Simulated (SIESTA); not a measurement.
**A short convergence ladder for LaGe3Ir (I4mm, 5 atoms in the cell)**

```
CELL_PARAMETERS angstrom
     -2.23029     2.23029     5.06692
      2.23029    -2.23029     5.06692
      2.23029     2.23029    -5.06692
ATOMIC_POSITIONS crystal
  La 0.58346 0.58346 0.00000
  Ge 0.34263 0.84263 0.50000
  Ge 0.84263 0.34263 0.50000
  Ge 0.00049 0.00049 0.00000
  Ir 0.23877 0.23877 0.00000
```

Base method: SIESTA 5.4.2 with GGA PBEsol, numerical atomic orbitals TZP, PseudoDojo PBEsol standard norm-conserving potentials (rewritten from UPF to PSML).

Base settings: XC.functional = GGA; XC.authors = PBEsol; potentials = PseudoDojo PBEsol standard; PAO.BasisSize = TZP; PAO.EnergyShift = 0.01 Ry; MeshCutoff = 300 Ry; kgrid.MonkhorstPack = 5 5 5; OccupationFunction = MP; OccupationMPOrder = 0; ElectronicTemperature = 100 meV.

**The k-point mesh**

The second cell is the first with its lattice scaled by 0.98.

Only quantities that move along the ladder and can be compared are tabulated.

```tsv
kgrid.MonkhorstPack	free energy less the last step's (meV/atom)	energy of the compressed cell less the first (meV/atom)	pressure (GPa)	largest difference of a force vector from the last step's (eV/Å)
2 2 2	37.54	2.53	-1.06	1.195
4 4 4	-15.98	1.54	-1.22	0.214
5 5 5	-3.18	3.76	-0.91	0.028
6 6 6	0.00	3.21	-0.96	0.000
```

Coarsest kgrid.MonkhorstPack that holds the pressure within 0.2 GPa of the last step, with all finer ones: 5 5 5; the step before is off by 0.26 GPa.

Coarsest kgrid.MonkhorstPack that holds the free energy within 5 meV/atom: not settled: the last two steps still differ by 3.2 meV/atom, over half the tolerance, so the ladder does not show it.

Coarsest kgrid.MonkhorstPack that holds the energy of the compressed cell less the first within 1 meV/atom: not settled: the last two steps still differ by 0.54 meV/atom, over half the tolerance, so the ladder does not show it.

On the base run: the starting cell comes from a database of computed structures (which also holds hypothetical and non-ambient phases and stackings), without a prior relaxation at this level. Its lattice was rescaled by up to half a per cent. Spin polarisation is off. Values carry the incompleteness of an atom-centred basis.
